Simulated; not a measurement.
Functionals compared on monolayer 1T PtS2, in the program (plane waves, PAW). The structure was relaxed with PBE; the other rows are single points on it. Cutoff 420 eV (500 eV for r2SCAN).

Set-up: 3 atoms; mesh 12x12x1; 0.025 eV smearing; dipole correction on; all atoms relaxed; held to the start's symmetry, so lower structures may exist; no spin, no spin-orbit, no U. These notes are the PBE run's.

| functional | gap of the slab on its k-mesh (eV) | highest filled level below the top vacuum level (eV) | rough cost of the single point |
|---|---|---|---|
| PBE | 1.77 | 6.36 | – |
| LDA | 1.68 | 6.55 | around 5 core-seconds (rough) |
| PBEsol | 1.73 | 6.37 | roughly 4 core-seconds |
| r2SCAN | 1.99 | 6.66 | about 10 core-seconds (a rough figure) |

The program is a first-principles code.
